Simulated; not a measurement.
# TiB2: alloy series

Take TiB2 (space group P6/mmm, No. 191; a = 3.032 Å, c = 3.224 Å) as the base.

The other end (x = 1) is HfB2 (space group P6/mmm, No. 191): 9.96 Å³/atom, gap zero.

Hf replaces a fraction x of Ti; each row is one arrangement (x, atoms in the cell, starting space group or random), fully relaxed.

Level of theory: PBE, PAW, 420 eV (no spin-orbit coupling), earlier PAW set.

Notes on the quantities. deviation of the volume from the linear: Vegard-type) interpolation.

| variant | deviation of the volume from the linear | density |
|---|---|---|
| base | – | 4.50 g/cm³ |
| x(Hf) = 0.25, 12 atoms, P6/mmm | +0.4 % | 6.32 g/cm³ |
| x(Hf) = 0.25, 12 atoms, Immm | +0.3 % | 6.33 g/cm³ |
| x(Hf) = 0.25, 12 atoms, Pmmm | +0.4 % | 6.32 g/cm³ |
| x(Hf) = 0.333, 9 atoms, P6/mmm | +0.5 % | 6.90 g/cm³ |
| x(Hf) = 0.5, 12 atoms, Cmcm | +0.4 % | 8.03 g/cm³ |
| x(Hf) = 0.5, 12 atoms, C2/m | +0.5 % | 8.02 g/cm³ |
| x(Hf) = 0.75, 12 atoms, Pmmm | +0.3 % | 9.62 g/cm³ |

Each cell is one ordered arrangement of few atoms, which overstates ordering effects compared with a random alloy. No phonon test of stability was made. All final runs are without spin polarisation.
